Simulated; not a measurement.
Start from MoTe$_{2}$ (space group P6_3/mmc, No. 194; a = 3.4966 Å, c = 13.6959 Å; layered, stacked along the Cartesian z axis). Axes: x lies along a and z along c of the hexagonal cell.

Structures relaxed with PBE-D3(BJ), spin-orbit coupling left out.

Base:

Simulated powder pattern, Cu Kα, λ = 1.54184 Å (kinematic, ideal powder, no thermal factors, no anomalous dispersion; the 14 strongest lines at most, above 2 %, up to 2θ = 90°):

```csv
2θ (°),I/Imax (%),hkl
12.93,17,(002)
26.02,12,(004)
29.50,38,(100)
30.23,8.0,(101)
35.58,100,(103)
44.61,31,(105)
52.33,29,(110)
53.53,8.2,(008)
62.30,7.7,(108)
64.88,17,(203)
71.15,7.4,(205)
78.14,16,(118)
84.05,11,(1 0 11)
87.96,15,(213)
```

After one change:

Simulated powder pattern, Cu Kα, λ = 1.54184 Å (kinematic, ideal powder, no thermal factors, no anomalous dispersion; the 14 strongest lines at most, above 2 %, up to 2θ = 90°):

| 2θ (°) | I/Imax (%) |
|---|---|
| 12.93 | 28 |
| 26.02 | 18 |
| 28.84 | 37 |
| 29.50 | 20 |
| 35.02 | 100 |
| 35.58 | 46 |
| 44.15 | 33 |
| 44.61 | 16 |
| 50.69 | 16 |
| 51.92 | 29 |
| 53.53 | 12 |
| 63.46 | 17 |
| 77.81 | 16 |
| 83.73 | 10 |

Q: What was done to the base?
A. uniaxial strain ε_xx = +1.20 %
B. uniaxial strain ε_xx = +1.80 %
C. uniaxial strain ε_xx = +0.60 %
D. uniaxial strain ε_xx = +3.00 %

A: D, uniaxial strain ε_xx = +3.00 %. Its volume per atom is 24.89 Å³ against 24.17 Å³, and its space group is Cmcm (No. 63).

Whether these cells are dynamically stable was not tested. The D3 term's C6 switches between coordination references near this geometry, which can add small steps to energies.
